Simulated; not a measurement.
**Pressure series in OsSb2**

Base system: OsSb₂ (space group Pnnm, No. 58; a = 5.9546 Å, b = 6.6881 Å, c = 3.2045 Å).

Cell and atoms are relaxed at each pressure.

Computed with DFT with PBEsol, PAW potentials and a 420 eV plane-wave cutoff, no spin-orbit coupling.

Notes on the quantities. enthalpy: H = E + PV relative to the base's energy.

```tsv
change	electron mass	shortest interatomic distance	density	enthalpy
base	0.43 mₑ along a, 2.5 mₑ along b, 0.66 mₑ along c (off the special points)	2.624 Å	11.29 g/cm³	–
pressure 0.3 GPa	0.43 mₑ along a, 2.4 mₑ along b, 0.65 mₑ along c (off the special points)	2.622 Å	11.31 g/cm³	+0.04 eV/atom
pressure 0.7 GPa	0.42 mₑ along a, 2.4 mₑ along b, 0.65 mₑ along c (off the special points)	2.620 Å	11.34 g/cm³	+0.09 eV/atom
pressure 1.5 GPa	0.42 mₑ along a, 2.3 mₑ along b, 0.63 mₑ along c (off the special points)	2.615 Å	11.41 g/cm³	+0.20 eV/atom
```

With Os and Sb present, leaving out spin-orbit coupling can change the band edges. The levels and masses belong to the bands next to the band gap. Load acts through the strain it causes; cell and atoms are relaxed under it. Effective masses come from finite differences of ±0.01 Å⁻¹. No phonon test of stability was made.
